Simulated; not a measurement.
Starting structure for the (111)A surface of zinc-blende ZnS, Zn-terminated, 2x2 with 2 F on 4 top atoms (bottom of the slab: 2 H on 4 bottom sites).

```xyz
36
Lattice="7.6984 0.0000 0.0000 -3.8492 6.6670 0.0000 0.0000 0.0000 29.5000" Properties=species:S:1:pos:R:3 pbc="T T T"
S      0.0000     0.0000     9.4579
S      3.8492     0.0000     9.4579
S     -1.9246     3.3335     9.4579
S      1.9246     3.3335     9.4579
Zn     1.9246     1.1112    10.2436
Zn     5.7738     1.1112    10.2436
Zn     0.0000     4.4447    10.2436
Zn     3.8492     4.4447    10.2436
S      1.9246     1.1112    12.6007
S      5.7738     1.1112    12.6007
S      0.0000     4.4447    12.6007
S      3.8492     4.4447    12.6007
Zn     0.0000     2.2223    13.3864
Zn     3.8492     2.2223    13.3864
Zn    -1.9246     5.5558    13.3864
Zn     1.9246     5.5558    13.3864
S      0.0000     2.2223    15.7436
S      3.8492     2.2223    15.7436
S     -1.9246     5.5558    15.7436
S      1.9246     5.5558    15.7436
Zn     0.0000     0.0000    16.5293
Zn     3.8492     0.0000    16.5293
Zn    -1.9246     3.3335    16.5293
Zn     1.9246     3.3335    16.5293
S      0.0000     0.0000    18.8864
S      3.8492     0.0000    18.8864
S     -1.9246     3.3335    18.8864
S      1.9246     3.3335    18.8864
Zn     1.9246     1.1112    19.6721
Zn     5.7738     1.1112    19.6721
Zn     0.0000     4.4447    19.6721
Zn     3.8492     4.4447    19.6721
H      0.0000     0.0000     8.0379
H      1.9246     3.3335     8.0379
F      1.9246     1.1112    21.4621
F      5.7738     1.1112    21.4621
```

Level of theory: PBE (plane waves to 420 eV, PAW).

Model: 36-atom slab, 13.4 Å thick at the start with caps and adatoms (thin: gaps and levels are the slab's own), 3x3x1 mesh, Fermi-Dirac 0.025 eV, dipole correction, 8 atoms held, the rest relaxed; no symmetry held; no spin, no spin-orbit, no U. Held atoms (counted from 1): 9, 10, 11, 12, 13, 14, 15, 16.

### Question
Which atoms move most when this structure relaxes, how far, and what energy is gained?

### Answer
the energy falls by 1.22 eV. It is one candidate, not shown to be the stable structure of the face. Moves over a fifth of the largest (Å, atoms counted from 1):

```
atom     Δx     Δy     Δz
----  -----  -----  -----
Zn31   0.00   0.02  -0.44
Zn32   0.00   0.02  -0.44
H33    0.05  -0.03   0.26
H34    0.05  -0.03   0.26
Zn29   0.00  -0.11   0.20
Zn30   0.00  -0.10   0.20
Zn6   -0.19   0.11  -0.02
Zn7   -0.19   0.11  -0.01
F36    0.00   0.13   0.18
F35    0.00   0.09   0.19
S1    -0.01   0.01   0.19
Zn5    0.17  -0.10   0.01
Zn8    0.17  -0.10   0.01
S4    -0.01   0.01   0.19
S2     0.02  -0.01  -0.17
S3     0.02  -0.01  -0.17
```

Path of the relaxation:

```tsv
step	E − E_final (eV)
1	1.216
2	0.313
3	0.020
4	0.006
5	0.001
6	0.000
7	0.000
8	0.000
```
